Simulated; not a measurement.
Input:

```
CELL_PARAMETERS angstrom
      2.75063     0.00000     0.00000
      0.00000     2.75063     0.00000
      0.00000     0.00000     2.75063
ATOMIC_POSITIONS crystal
  Ag 0.00000 0.00000 0.00000
```

Calculation: PBE, rigid bands (plane waves, PAW, scalar-relativistic). Condition of this run: functional PBE, cell relaxed with it. How the cell was made: cell and atoms relaxed with PBE.

**Question.** Predict the product ρ₀λ of resistivity and mean free path that follows from the Fermi surface's area.

**Answer.** 10.2 ×10⁻¹⁶ Ω·m².

**Question.** And the Drude plasma energy and the root-mean-square Fermi velocity at 300 K?

**Answer.** 8.3 eV; 1.4e6 m/s.

A metal at this level (no band gap); rigid bands, thermally averaged at 300 K, both spins. Spin-orbit coupling is left out. τ is one relaxation time for all states; the product of resistivity and mean free path takes one path for all states instead.

Ag (Pm-3m) is not the form stable at room temperature and pressure; it is a metastable, high-pressure, high- or low-temperature or hypothetical form.
